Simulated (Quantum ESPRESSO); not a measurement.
## A short convergence ladder for BP (R3m, 2 atoms in the cell)

```yaml
crystal:
  lattice:
    - [0.00000, 2.28135, 2.28135]
    - [2.28135, 0.00000, 2.28135]
    - [2.28135, 2.28135, 0.00000]
  atoms:
    - { symbol: B, position: [0.00633, 0.00633, 0.00633] }
    - { symbol: P, position: [0.25000, 0.25000, 0.25000] }
```

Base method: PBE, SSSP 1.1.2 efficiency (PBE) pseudopotentials (plane waves; Quantum ESPRESSO).

Base settings: ecutwfc = 40 Ry; ecutrho = 320 Ry; occupations = smearing; smearing = fermi-dirac; degauss = 0.0036749 Ry; potentials = {B: b_pbe_v1.4.uspp.F.UPF, P: P.pbe-n-rrkjus_psl.1.0.0.UPF}; K_POINTS = automatic 9 9 9 0 0 0; conv_thr = 1e-10 Ry; mixing_beta = 0.5.

**The width of Fermi-Dirac smearing**

The mesh stays at the base's, so the ladder's end is converged at best in this setting alone.

Only quantities that move along the ladder and can be compared are tabulated.

| degauss | free energy less the last step's (meV/atom) | pressure (GPa) | largest difference of a force vector from the last step's (eV/Å) |
|---|---|---|---|
| 0.073499 Ry | -197.20 | 0.93 | 0.234 |
| 0.036749 Ry | -16.60 | -1.25 | 0.073 |
| 0.0147 Ry | -0.34 | -1.25 | 0.008 |
| 0.0073499 Ry | -0.01 | -1.24 | 0.000 |
| 0.00147 Ry | 0.00 | -1.24 | 0.000 |

Widest degauss that holds the pressure within 1 GPa of the last step, with all finer ones: 0.036749 Ry; the step before is off by 2.2 GPa.

Widest degauss that holds the free energy within 1 meV/atom of the last step, with all finer ones: 0.0147 Ry; the step before is off by 17 meV/atom.

Widest degauss that holds the forces within 0.01 eV/Å of the last step, with all finer ones: 0.0147 Ry; the step before is off by 0.073 eV/Å.

On the base run: the starting cell has typed, rounded lattice constants, without a prior relaxation at this level. Its lattice was rescaled by up to half a per cent. One atom was moved a little off its site on purpose. In the base run, forces exceed 1 eV/Å.
